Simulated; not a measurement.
Start from LiF in the rock salt structure (space group Fm-3m, No. 225; a = 4.0680 Å). Axes: x, y, z lie along the cube axes.

The values are results of PBE (PAW; 420 eV plane waves; no spin-orbit coupling), not measurements.

For the base:

| Property | Result |
|---|---|
| Band gap | 8.83 eV |
| Shortest interatomic distance | 2.034 Å |

Modification: biaxial strain +2.50 %, plane normal [001], relaxed out of plane (Cartesian); in-plane vectors clamped, the third vector and the atoms free.

### Question
How does this affect the valence-band top at Γ?

### Answer
The valence-band top at Γ (three highest levels, from the VBM) is 0.00, 0.00, -0.11 eV.

### Question
Estimate the effect on the band gap.

### Answer
The band gap falls by 0.29 eV to 8.54 eV.

### Question
How does this affect the shortest interatomic distance?

### Answer
The shortest interatomic distance falls by 0.040 Å (2.034 Å → 1.994 Å).

No phonon test of stability was made.
